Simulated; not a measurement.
Consider SrCrO3 in the cubic perovskite structure (space group Pm-3m, No. 221; a = 3.789 Å; ferromagnetic; a cell from a computed database, its experimental status unchecked). Axes: x, y, z lie along the cube axes.

Computed with PBEsol/PAW, without spin-orbit coupling.

Before the change:

The shortest interatomic distance is 189.4 pm. The pressure comes out as 0.0 GPa.

Modification: biaxial strain −0.74 %, plane normal [001], relaxed out of plane (Cartesian); in-plane vectors clamped, the third vector and the atoms free.

Problem. Predict the new pressure.

Solution. The pressure (mean of the normal stresses, compression positive) goes from zero to 0.9 GPa.

Whether these cells are dynamically stable was not tested. No Hubbard U is applied and the magnetic state is the run's own (SrCrO3 ferromagnetic); small cells can't hold the antiferromagnetic order that many such compounds have, so gaps and moments can be off. Many cubic perovskites are stable only at high temperature; tilts and polar distortions were not tested.
